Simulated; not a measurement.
## VN, element substitutions

Consider VN in the zinc blende structure (space group F-43m, No. 216; a model cell, its experimental status unchecked).

```yaml
crystal:
  lattice:
    - [0.00000, 2.19142, 2.19142]
    - [2.19142, 0.00000, 2.19142]
    - [2.19142, 2.19142, 0.00000]
  atoms:
    - { symbol: N, position: [0.75000, 0.75000, 0.75000] }
    - { symbol: V, position: [0.00000, 0.00000, 0.00000] }
```

Each row replaces one element on all its sites; cell and atoms are relaxed.

Method: PBEsol/PAW, without spin-orbit coupling.

```
change  volume per atom  band gap
------  ---------------  --------
base           10.52 Å³      zero
N → As         21.90 Å³   0.08 eV
N → P          18.93 Å³      zero
N → Sb         28.07 Å³      zero
V → Nb         13.16 Å³      zero
```

The magnetic state is the one reached from the starting moments; the real material's order can differ, and small cells can't hold many antiferromagnetic ones. With Sb present, leaving out spin-orbit coupling can change the band edges. Whether these cells are dynamically stable was not tested. As relaxed here, VAs, VP and VSb are hypothetical phases, not in the database extracts checked. For NbN in this form, whether it has been made was not checked. Starting moments died away, wholly or in part, for the base; another magnetic solution may exist. Spin-polarised in the final run: VAs, VP and VSb; the other runs are not. Gaps under 0.05 eV, about the width of the smearing, are given as zero. The zero or small gap of VAs can change with the level of theory.
